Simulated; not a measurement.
(Hf,Zr)SiO4 alloys, zircon start, 24-atom cells

Cells and atoms relaxed. Order is of the mixed sites (0 random, negative unlike neighbours favoured); cells of high symmetry are ordered arrangements. Sheared cells and those that changed their type are left out. Enthalpies are against end members in the zircon type. The zircon type need not be the stable form of every end member, so that mixing against the stable forms can cost more.

Level of theory: PBE (plane waves to 420 eV, PAW). Spin–orbit coupling is left out; PBE gaps are too small against experiment.

```tsv
site fractions	space group	order in the first shell	volume (Å³/atom)	mixing enthalpy (meV a site of the first mixed sublattice)	PBE gap (eV)
(1) Hf 0.250, Zr 0.750	P-4m2	-0.33	11.16	1	4.61
(2) Hf 0.500, Zr 0.500	Pmma	0.00	11.13	1	4.64
(3) Hf 0.500, Zr 0.500	I-4m2	-1.00	11.13	1	4.68
(4) Hf 0.500, Zr 0.500	Pmma	0.00	11.13	1	4.64
(5) Hf 0.750, Zr 0.250	P-4m2	-0.33	[?]	1	4.69
```

Problem. What belongs in the gaps?

Solution. 
- (5) Hf 0.750, Zr 0.250, volume (Å³/atom): 11.10
